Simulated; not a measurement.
Consider TaC in the rock salt structure (space group Fm-3m, No. 225; a = 4.462 Å). Axes: x, y, z lie along the cube axes.

Calculations: r2SCAN, PAW, 500 eV (no SOC).

For the base:

```
Property           Result
---------------  --------
Volume per atom  11.11 Å³
```

Perturbation: compressive biaxial strain of 1.78 % in the plane normal to [111], as in epitaxy on a mismatched substrate; the out-of-plane cell vector and the atoms relax.

Problem. What happens to the volume per atom?

Solution. The volume per atom drops by 0.244 Å³, from 11.11 Å³ to 10.86 Å³.

Without a gap, meshes like the base's 18×18×18 leave anisotropic stresses uncertain by several tenths of a GPa, and small strain energies with them. Stability against distortions was not tested. The final runs are not spin-polarised. An odd electron count without spin: TaC.
